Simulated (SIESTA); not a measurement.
Input and output of a relaxation of cell and atoms for ZnS (F-43m, 2 atoms in the cell) (SIESTA).

Method: GGA PBE, numerical atomic orbitals TZP, PseudoDojo PBE standard norm-conserving potentials (rewritten from UPF to PSML) in SIESTA.

```
ZnS
1.0
    0.00000     2.69018     2.69018
    2.69018     0.00000     2.69018
    2.69018     2.69018     0.00000
Zn S
1 1
Direct
  0.00000   0.00000   0.00000
  0.25000   0.25000   0.25000
```

Reference input (self-consistent single point, DFT, GGA PBE, numerical atomic orbitals TZP, PseudoDojo PBE standard norm-conserving potentials (rewritten from UPF to PSML)): XC.functional = GGA; XC.authors = PBE; potentials = PseudoDojo PBE standard; PAO.BasisSize = TZP; PAO.EnergyShift = 0.01 Ry; MeshCutoff = 400 Ry; kgrid.MonkhorstPack = 11 11 11; OccupationFunction = FD; ElectronicTemperature = 10 meV; MaxSCFIterations = 150; SCF.Mixer.Method = Pulay; SCF.Mixer.Weight = 0.25. This run's input differs from it in these lines:

```diff
@@ -41,2 +41,7 @@
 Diag.ParallelOverK           true
+MD.TypeOfRun                 CG
+MD.Steps                     40
+MD.MaxForceTol               0.02 eV/Ang
+MD.VariableCell              true
+MD.MaxStressTol              0.05 GPa
 WriteForces                  true
```

The program printed (abridged):

```
        iscf     Eharris(eV)        E_KS(eV)     FreeEng(eV)     dDmax    Ef(eV) dHmax(eV)
   scf:    1    -5928.526726    -5966.699956    -5966.699990  1.238290  0.211450 35.667842
   scf:    2    -5996.796377    -5986.475753    -5986.475753  0.782178 -1.809442  6.336003
   scf:    3    -5987.181220    -5986.893402    -5986.893402  0.141479 -0.939696  2.111595
   scf:    4    -5986.777093    -5986.838485    -5986.838485  0.033246 -2.689931  3.137683
   scf:    5    -5986.964907    -5986.932792    -5986.932792  0.107416 -1.824838  0.337223
   scf:    6    -5986.934724    -5986.934024    -5986.934024  0.010922 -1.735590  0.032037
mix: Pulay -- inversion failed, > SVD [rank/size] 4 / 5
   scf:    7    -5986.934025    -5986.934025    -5986.934025  0.000130 -1.735542  0.032287
   scf:    8    -5986.934042    -5986.934037    -5986.934037  0.001325 -1.725136  0.003366
mix: Pulay -- inversion failed, > SVD [rank/size] 4 / 7
   scf:    9    -5986.934037    -5986.934037    -5986.934037  0.000050 -1.725519  0.002035
mix: Pulay -- inversion failed, > SVD [rank/size] 4 / 7
   scf:   10    -5986.934037    -5986.934037    -5986.934037  0.000075 -1.726128  0.000030
SCF Convergence by DM+H criterion
max |DM_out - DM_in|         :     0.0000745194
max |H_out - H_in|      (eV) :     0.0000304141
SCF cycle converged after 10 iterations

Using DM_out to compute the final energy and forces

siesta: E_KS(eV) =            -5986.9340

siesta: E_KS - E_eggbox =     -5986.9340

siesta: Atomic forces (eV/Ang):
     1   -0.000020   -0.000020   -0.000020
     2    0.000021    0.000021    0.000021
   Tot    0.000001    0.000001    0.000001
   Max    0.000021
   Res    0.000021    sqrt( Sum f_i^2 / 3N )
   Max    0.000021    constrained

Stress tensor Voigt[x,y,z,yz,xz,xy] (kbar):       -7.72       -7.72       -7.72       -0.19       -0.19       -0.19
(Free)E + p*V (eV/cell)    -5986.7464
Target enthalpy (eV/cell)    -5986.9340

siesta: Stress tensor (static) (eV/Ang**3):
   [... lines left out ...]
siesta: Pressure (static):          7.72148132  kBar
siesta: Pressure (total):          7.72148132  kBar
No target stress found, assuming hydrostatic MD.TargetPressure.
Target stress (kBar)
outcell: Cell volume (Ang**3)        :     39.3401
        iscf     Eharris(eV)        E_KS(eV)     FreeEng(eV)     dDmax    Ef(eV) dHmax(eV)
siesta: Pressure (static):          0.25906756  kBar
siesta: Pressure (total):          0.25906756  kBar
outcell: Cell volume (Ang**3)        :     39.3401
siesta: FreeEng =     -5986.935041
   [... lines left out ...]
siesta:    -0.000162   -0.000179   -0.000179
siesta:    -0.000179   -0.000162   -0.000179
siesta:    -0.000179   -0.000179   -0.000162

siesta: Cell volume =         39.340136 Ang**3

siesta: Pressure (static):
siesta:                Solid            Molecule  Units
siesta:           0.00000176         -0.00000103  Ry/Bohr**3
siesta:           0.00016170         -0.00009453  eV/Ang**3
siesta:           0.25906756         -0.15145379  kBar
```

The run converged. 

Summary of the result:
Free energy E − TS: -5986.9350 eV
Top of the valence band (on the code's own zero): -3.42 eV
Gap on the k-point mesh: 2.34 eV
Pressure: 0.03 GPa
Largest force (vector length): 0.017 eV/Å
Final cell: a = b = c = 3.818 Å, α = β = γ = 59.98° (60° in the cubic zinc-blende crystal; the small departure is numerical, from the real-space mesh and the stopping tolerances, as symmetry was not imposed)
Final volume per atom: 19.67 Å³
Relaxation steps: 10

The starting cell comes from a database of computed structures (which also holds hypothetical and non-ambient phases and stackings), without a prior relaxation at this level. Its lattice was rescaled by a random factor within 2.5 % of one. Values carry the incompleteness of an atom-centred basis.

Cost on one core of a shared machine: roughly 60 s.
